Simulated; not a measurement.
The parent structure is V3Si in the A15 (Cr3Si type) structure (space group Pm-3n, No. 223; a = 4.7012 Å). Axes: x, y, z lie along the cube axes.

Method: Kohn–Sham DFT with the PBE functional, run with PAW and 420 eV plane waves, spin-orbit coupling left out.

For the base:

| Quantity | Result |
|---|---|
| Pressure | 0.0 GPa |
| Shortest interatomic distance | 2.351 Å |

Perturbation: tensor shear ε_yz = −0.51 % (engineering shear γ = -0.0102), atoms relaxed at fixed cell.

Q: How does this affect the largest internal atomic displacement?

A: The largest internal atomic displacement is 0.012 Å.

Q: Predict the new pressure.

A: The pressure (mean of the normal stresses, compression positive) is still 0.0 GPa.

Q: Estimate the effect on the energy relative to the base.

A: The energy is nearly the same.

Q: How does this affect the shortest interatomic distance?

A: The shortest interatomic distance stays essentially unchanged (2.351 Å against 2.350 Å).

Without a gap, meshes like the base's 10×10×10 leave anisotropic stresses uncertain by several tenths of a GPa, and small strain energies with them. The cells carry an imposed strain or load. Whether these cells are dynamically stable was not tested. Seeded moments were not kept for the base. All final runs are without spin polarisation.
